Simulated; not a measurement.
# How far PBE and PBEsol part for CsPbI3, pressure 1.8 GPa

The reference is CsPbI3 in the cubic perovskite structure (space group Pm-3m, No. 221; a = 6.3905 Å).

(Cell as relaxed with PBE.)

Levels (PAW): PBE (420 eV, without spin-orbit coupling); PBEsol (420 eV, scalar-relativistic without spin-orbit coupling).

Each level relaxes its own structure.

| base | PBE | PBEsol |
|---|---|---|
| volume per atom | 52.20 Å³ | 48.76 Å³ |
| lattice parameter a | 6.390 Å | 6.247 Å |
| band gap | 1.48 eV | 1.19 eV |

Modification: cell and atoms relaxed at a pressure of 1.8 GPa.

| quantity | PBE | PBEsol |
|---|---|---|
| band gap | 1.16 eV | 0.87 eV |
| shift of the gap caused by the change | -0.32 eV | -0.32 eV |
| lattice parameter a | 6.186 Å | 6.074 Å |

PBE's band gap lies 0.29 eV above PBEsol's; PBE's lattice parameter a lies 0.1127 Å above PBEsol's (1.9 %); the two agree on the shift of the gap caused by the change. Neither level is exact; PBEsol is the comparison here, not a measurement.

Spin-orbit coupling, missing from the scalar runs, can matter with I and Pb. Load acts through the strain it causes; cell and atoms are relaxed under it. Whether these cells are dynamically stable was not tested. Many cubic perovskites are stable only at high temperature; tilts and polar distortions were not tested. This is not the structure that CsPbI3 has at room temperature and ambient pressure.
